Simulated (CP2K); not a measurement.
Band structure of BaS2 (P1, 6 atoms in the cell).

```
BaS2
1.0
    5.26623     0.00000     0.00000
    3.07200     4.27739     0.00000
   -3.79856    -1.94861     8.04130
Ba S
2 4
Cartesian
  2.40344   3.09657   2.00263
  2.08351  -0.82194   6.04357
 -0.56641  -1.12415   7.87012
  5.11011   3.47398   0.09519
  3.93509   1.22564   4.18633
  0.65328   1.13625   3.92606
```

Method: PBEsol, GPW, DZVP-MOLOPT-PBE-GTH basis, GTH-PBE potentials (POTENTIAL_UZH) run with CP2K 2026.2.

Settings: CUTOFF = 500 Ry; REL_CUTOFF = 40 Ry; SMEAR/METHOD = FERMI_DIRAC; ELECTRONIC_TEMPERATURE = 116.05 K; KPOINTS/SCHEME = MONKHORST-PACK 4 4 2; GAMMA_CENTERED = T; XC_FUNCTIONAL = PBE:PBESOL; Ba/BASIS_SET = DZVP-MOLOPT-PBE-GTH-q10; Ba/POTENTIAL = GTH-PBE-q10; S/BASIS_SET = DZVP-MOLOPT-PBE-GTH-q6; S/POTENTIAL = GTH-PBE-q6; METHOD = GPW; EPS_DEFAULT = 1e-10; EXTRAPOLATION = USE_GUESS.

The starting cell comes from a database of computed structures (which also holds hypothetical and non-ambient phases and stackings), without a prior relaxation at this level. Its atoms were displaced at random from the sites of space group no. 15. Values carry the incompleteness of an atom-centred basis. The potentials were made for another functional than the one used.

### Question
Predict the gap along the standard path and the places of the band edges.

### Answer
The gap along the path is 1.60 eV, direct at N|M to within 0.01 eV. Another conduction valley lies within 0.1 eV, so the order of the valleys is not sure.

Levels in eV from the top of the valence band on the SCF mesh, bands 19 to 23:
| point | 19 | 20 | 21 | 22 | 23 |
|---|---|---|---|---|---|
| Γ | -1.12 | -0.90 | -0.49 | -0.15 | 2.64 |
| Y | -1.36 | -0.86 | -0.81 | -0.51 | 1.64 |
| F | -1.35 | -0.86 | -0.80 | -0.51 | 1.65 |
| L | -1.03 | -0.90 | -0.58 | -0.47 | 1.70 |
| Z | -0.81 | -0.72 | -0.61 | -0.49 | 2.76 |

Higher empty bands are left out: an atom-centred basis made for the valence describes them poorly.
